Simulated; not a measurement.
# A computed series for KTaO3: point defects

Base system: a 10-atom supercell of KTaO3 in the cubic perovskite structure (space group Pm-3m, No. 221; a = 3.985 Å) at its relaxed geometry.

One neutral defect a cell, atoms relaxed at fixed cell.

All numbers come from PBEsol (plane waves to 420 eV, PAW, no SOC).

```json
[
 {"case": "perfect supercell", "largest displacement of a host atom from its site in the perfect cell": "–", "pressure": "0.0 GPa"},
 {"case": "O on a K site (antisite)", "largest displacement of a host atom from its site in the perfect cell": "0.12 Å", "pressure": "-1.5 GPa"},
 {"case": "Ta on a K site (antisite), symmetric start", "largest displacement of a host atom from its site in the perfect cell": "0.00 Å", "pressure": "-2.4 GPa"},
 {"case": "O vacancy, symmetric start", "largest displacement of a host atom from its site in the perfect cell": "0.06 Å", "pressure": "0.8 GPa"}
]
```

Perfect KTaO3 is non-magnetic and was run without spin. The defect cells were run spin-polarised, each from one set of starting moments, so other magnetic states of them were not ruled out. The cell is small, so the values are those of an ordered compound at a high defect concentration; dilute-limit values will differ. A case with no gap was solved on a k-mesh chosen for an insulator, which is coarse for it. Defects with a symmetric start kept the site's symmetry and may sit on a saddle. For Ta on a K site this symmetry fixes every atom in place, so its 0.00 Å doesn't show that the host would stay put. The O antisite started slightly shaken and moved far off the K site; its host displacement is counted without the common shift of all host atoms. No Hubbard U is applied, and correlation can decide whether such a compound is a metal.

The program is an electronic-structure code.
